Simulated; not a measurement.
**Worked sum: energy of the reaction between neutral defects in BP (zinc blende, F-43m)**

Subject: the energy of the reaction between neutral defects in BP (zinc blende, F-43m). Reaction: 63 BP (zinc blende) → cell A + cell B. A negative value means that the right-hand side lies lower.

A: a supercell of 64 sites of BP (zinc blende, F-43m) with one empty P site amid 4 B; an odd number of electrons; spin state with PBE: net moment 0.9 μB a cell.

B: a supercell of 64 sites of BP (zinc blende, F-43m) with one empty B site amid 4 P; an odd number of electrons; spin state with PBE: no moments.

The program with PAW potentials; structures come from PBE relaxations, nuclei static, no net charge. The program runs with its default PAW set. Larger cells are relaxed from a start prepared with the learned potential CHGNet, on a coarser mesh till forces fall under 0.03 eV/Å, which some starts already meet. A dispersion term (D3(BJ), or D4 for r2SCAN) was computed beside these levels and is taken off wherever the name lacks it. No search over spin orders was made beyond those shown.

Total energies of the cells in eV, at zero smearing width. They compare only within one column; the weights balance every element.

```
cell              atoms  weight           PBE
----------------  -----  ------  ------------
A: BP:V_P            63      +1  -28436.93400
B: BP:V_B            63      +1  -29038.36990
BP (zinc blende)     64  −63/32  -29198.31033
```

PBE: (-28436.93400) + (-29038.36990) − 63/32 × (-29198.31033) = 8.870 eV.

What follows from the PBE value: Per mole of the reaction as written, 8.870 eV × 96.485 = 855.8 kJ.
